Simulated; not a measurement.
Take C in the diamond structure (space group Fd-3m, No. 227; a = 3.572 Å) as the base. Axes: x, y, z lie along the cube axes.

Method: PBE, spin-orbit coupling left out.

Strains are applied to the cell and any free atomic positions relax; under biaxial strain the out-of-plane vector relaxes too.

One change was made to it. Results:

| quantity | base | after |
|---|---|---|
| pressure (mean of the normal stresses, compression positive) | 0.00 GPa | -3.75 GPa |
| shortest interatomic distance | 1.547 Å | 1.551 Å |

Problem. Which of these changes matches the shifts?
(A) biaxial strain +0.50 %, plane normal [001], relaxed out of plane
(B) biaxial strain +1.00 %, plane normal [001], relaxed out of plane
(C) biaxial strain +1.50 %, plane normal [001], relaxed out of plane
(D) biaxial strain −1.00 %, plane normal [001], relaxed out of plane

Solution. A, biaxial strain +0.50 %, plane normal [001], relaxed out of plane. For comparison, the pressure in the other runs: biaxial strain +1.00 %, plane normal [001], relaxed out of plane gives -7.35 GPa; biaxial strain −1.00 %, plane normal [001], relaxed out of plane gives 7.93 GPa; biaxial strain +1.50 %, plane normal [001], relaxed out of plane gives -10.82 GPa.

Stability against distortions was not tested.
